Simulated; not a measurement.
Structure of liquid or glassy (it is in mid-quench) Hf10Al10O35 (periodic cell): The frame is taken from the quench, at a set temperature of 1485 K (mean kinetic temperature of the ramp that ends there 1636 K), run with the CHGNet potential and a short-range wall. O atoms were pushed apart under 1.9 Å during the dynamics, to hinder bonds among them. The volume is set by the preparation, not predicted. It is a model cell: composition and starting density were chosen by hand, and all elements were melted together. The stretch lasted under a few ps.

```
CELL_PARAMETERS angstrom
      8.74282     0.00000     0.00000
      0.00000     8.74282     0.00000
      0.00000     0.00000     8.74282
ATOMIC_POSITIONS crystal
  Hf 0.09823 0.95521 0.99520
  Hf 0.83621 0.00529 0.37162
  Hf 0.15356 0.80267 0.60165
  Hf 0.80112 0.33307 0.06929
  Hf 0.46233 0.61503 0.99492
  Hf 0.88709 0.69565 0.12429
  Hf 0.66594 0.57785 0.37878
  Hf 0.01301 0.44174 0.48995
  Hf 0.82736 0.80878 0.74563
  Hf 0.60507 0.38897 0.68830
  Al 0.44919 0.01364 0.92433
  Al 0.47513 0.00876 0.56505
  Al 0.13343 0.57677 0.86969
  Al 0.25188 0.21790 0.67220
  Al 0.17774 0.16872 0.37809
  Al 0.34466 0.52588 0.40051
  Al 0.14057 0.28164 0.00103
  Al 0.49135 0.72295 0.68494
  Al 0.52369 0.20115 0.24313
  Al 0.50504 0.87750 0.27202
  O  0.52986 0.15792 0.04888
  O  0.92126 0.54288 0.30743
  O  0.01405 0.91380 0.79906
  O  0.50838 0.38832 0.33507
  O  0.67242 0.00170 0.49994
  O  0.27780 0.44648 0.99251
  O  0.98201 0.62950 0.71684
  O  0.68128 0.71011 0.56306
  O  0.80935 0.83531 0.96010
  O  0.96159 0.89429 0.52204
  O  0.54835 0.93874 0.75019
  O  0.98263 0.19844 0.43296
  O  0.23164 0.35435 0.42447
  O  0.60113 0.62299 0.82122
  O  0.46470 0.21560 0.66629
  O  0.16245 0.60912 0.47987
  O  0.20123 0.18719 0.15680
  O  0.71904 0.32092 0.87529
  O  0.49864 0.85743 0.05722
  O  0.96356 0.18388 0.01627
  O  0.13367 0.35980 0.73192
  O  0.42619 0.05805 0.33896
  O  0.26753 0.08250 0.85813
  O  0.47552 0.53199 0.56778
  O  0.72089 0.80827 0.28658
  O  0.13102 0.73326 0.00927
  O  0.39296 0.82482 0.51624
  O  0.76698 0.40721 0.52752
  O  0.28853 0.70246 0.77260
  O  0.43438 0.66021 0.26068
  O  0.98254 0.88860 0.19914
  O  0.72609 0.19644 0.23379
  O  0.67867 0.56485 0.10692
  O  0.23151 0.06272 0.54626
  O  0.97230 0.48696 0.00309
```

These are PBE, scalar-relativistic without spin-orbit coupling (plane waves to 420 eV, PAW) values and carry that method's errors. Sampling: one k-point at (1/4, 1/4, 1/4); Fermi-Dirac width 0.1 eV; no spin polarisation.

Problem. What static pressure (without the ions' kinetic part) does the frame have on this sampling and cutoff?

Solution. 1.04 GPa

Problem. List the forces that the calculation returns.

Solution. 
```json
[
 {"atom": "Hf1", "Fx": "-1.43", "Fy": "1.61", "Fz": "2.29"},
 {"atom": "Hf2", "Fx": "2.61", "Fy": "1.84", "Fz": "-2.49"},
 {"atom": "Hf3", "Fx": "0.24", "Fy": "1.66", "Fz": "-0.53"},
 {"atom": "Hf4", "Fx": "0.37", "Fy": "0.27", "Fz": "-0.04"},
 {"atom": "Hf5", "Fx": "-0.38", "Fy": "0.42", "Fz": "4.68"},
 {"atom": "Hf6", "Fx": "0.88", "Fy": "-0.15", "Fz": "-0.86"},
 {"atom": "Hf7", "Fx": "0.08", "Fy": "-1.06", "Fz": "-0.05"},
 {"atom": "Hf8", "Fx": "-2.17", "Fy": "-2.16", "Fz": "1.89"},
 {"atom": "Hf9", "Fx": "-2.13", "Fy": "-0.83", "Fz": "-2.99"},
 {"atom": "Hf10", "Fx": "2.70", "Fy": "-0.65", "Fz": "0.44"},
 {"atom": "Al11", "Fx": "3.08", "Fy": "1.55", "Fz": "0.89"},
 {"atom": "Al12", "Fx": "0.58", "Fy": "1.65", "Fz": "-0.49"},
 {"atom": "Al13", "Fx": "-1.09", "Fy": "-1.51", "Fz": "0.48"},
 {"atom": "Al14", "Fx": "1.42", "Fy": "-0.84", "Fz": "1.47"},
 {"atom": "Al15", "Fx": "0.10", "Fy": "-0.60", "Fz": "-3.35"},
 {"atom": "Al16", "Fx": "0.78", "Fy": "-1.05", "Fz": "-0.01"},
 {"atom": "Al17", "Fx": "0.34", "Fy": "2.54", "Fz": "-0.90"},
 {"atom": "Al18", "Fx": "-0.20", "Fy": "0.80", "Fz": "-3.57"},
 {"atom": "Al19", "Fx": "0.29", "Fy": "2.36", "Fz": "-1.13"},
 {"atom": "Al20", "Fx": "0.14", "Fy": "-2.43", "Fz": "-0.89"},
 {"atom": "O21", "Fx": "-1.63", "Fy": "-0.56", "Fz": "-1.35"},
 {"atom": "O22", "Fx": "-1.62", "Fy": "0.04", "Fz": "0.30"},
 {"atom": "O23", "Fx": "2.20", "Fy": "1.27", "Fz": "-2.24"},
 {"atom": "O24", "Fx": "-0.10", "Fy": "-0.15", "Fz": "-1.07"},
 {"atom": "O25", "Fx": "-3.03", "Fy": "1.12", "Fz": "1.71"},
 {"atom": "O26", "Fx": "0.92", "Fy": "1.61", "Fz": "-1.22"},
 {"atom": "O27", "Fx": "0.66", "Fy": "0.54", "Fz": "-0.18"},
 {"atom": "O28", "Fx": "0.66", "Fy": "0.69", "Fz": "1.21"},
 {"atom": "O29", "Fx": "-0.57", "Fy": "-0.73", "Fz": "0.83"},
 {"atom": "O30", "Fx": "0.32", "Fy": "-1.37", "Fz": "0.82"},
 {"atom": "O31", "Fx": "-1.26", "Fy": "-1.55", "Fz": "1.22"},
 {"atom": "O32", "Fx": "0.51", "Fy": "0.55", "Fz": "-0.60"},
 {"atom": "O33", "Fx": "-0.38", "Fy": "-0.11", "Fz": "0.56"},
 {"atom": "O34", "Fx": "-0.28", "Fy": "-1.20", "Fz": "0.46"},
 {"atom": "O35", "Fx": "-1.28", "Fy": "-0.68", "Fz": "-0.84"},
 {"atom": "O36", "Fx": "1.86", "Fy": "1.81", "Fz": "-0.86"},
 {"atom": "O37", "Fx": "0.98", "Fy": "-2.29", "Fz": "3.39"},
 {"atom": "O38", "Fx": "-1.68", "Fy": "0.59", "Fz": "-3.14"},
 {"atom": "O39", "Fx": "-2.13", "Fy": "-0.85", "Fz": "-0.52"},
 {"atom": "O40", "Fx": "0.65", "Fy": "-1.45", "Fz": "-1.27"},
 {"atom": "O41", "Fx": "-0.56", "Fy": "0.91", "Fz": "0.67"},
 {"atom": "O42", "Fx": "0.25", "Fy": "-1.32", "Fz": "0.43"},
 {"atom": "O43", "Fx": "-0.91", "Fy": "0.07", "Fz": "0.69"},
 {"atom": "O44", "Fx": "-1.97", "Fy": "1.29", "Fz": "-0.19"},
 {"atom": "O45", "Fx": "-1.79", "Fy": "-0.48", "Fz": "-0.75"},
 {"atom": "O46", "Fx": "0.02", "Fy": "-0.47", "Fz": "0.46"},
 {"atom": "O47", "Fx": "-0.22", "Fy": "-0.30", "Fz": "0.70"},
 {"atom": "O48", "Fx": "0.03", "Fy": "0.30", "Fz": "0.66"},
 {"atom": "O49", "Fx": "1.52", "Fy": "-0.70", "Fz": "0.93"},
 {"atom": "O50", "Fx": "0.00", "Fy": "0.65", "Fz": "0.70"},
 {"atom": "O51", "Fx": "0.98", "Fy": "1.79", "Fz": "0.56"},
 {"atom": "O52", "Fx": "1.30", "Fy": "-1.28", "Fz": "2.28"},
 {"atom": "O53", "Fx": "-0.60", "Fy": "-0.94", "Fz": "0.26"},
 {"atom": "O54", "Fx": "0.10", "Fy": "-0.58", "Fz": "0.53"},
 {"atom": "O55", "Fx": "0.86", "Fy": "0.35", "Fz": "0.03"}
]
```
(forces in eV/Å)
